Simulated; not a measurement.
## Effect of tensor shear ε_yz = −2.25 % on Ag

The reference is Ag in the fcc (Cu type) structure (space group Fm-3m, No. 225; a = 4.149 Å; relaxed with 0.1 eV smearing). Axes: x, y, z lie along the cube axes.

Modification: tensor shear ε_yz = −2.25 % (engineering shear γ = -0.0450), atoms relaxed at fixed cell.

All numbers come from PBE/PAW, no SOC, earlier PAW set. Γ-centred 27×27×27 mesh, Fermi–Dirac width 0.1 eV.

```csv
quantity,base,changed,shift
volume per atom,17.85 Å³,17.85 Å³,-0.009 Å³
shortest interatomic distance,293.4 pm,286.8 pm,-6.6 pm
energy relative to the base (free energy F),0 meV/atom,+4.5 meV/atom,+4.5 meV/atom
"pressure (mean of the normal stresses, compression positive)",0.0 GPa,0.2 GPa,+0.2 GPa
band gap,zero,zero,–
"stress (xx, yy, zz, yz, xz, xy; compression positive)",–,"(0.0, 0.3, 0.3, 1.8, 0.0, 0.0) GPa",–
```

Final structure:

```xyz
1
Lattice="0.0000 2.0278 2.0278 2.0745 -0.0467 2.0745 2.0745 2.0745 -0.0467" Properties=species:S:1:pos:R:3 pbc="T T T"
Ag     0.0000     0.0000     0.0000
```

The cells carry an imposed strain or load. No phonon test of stability was made.
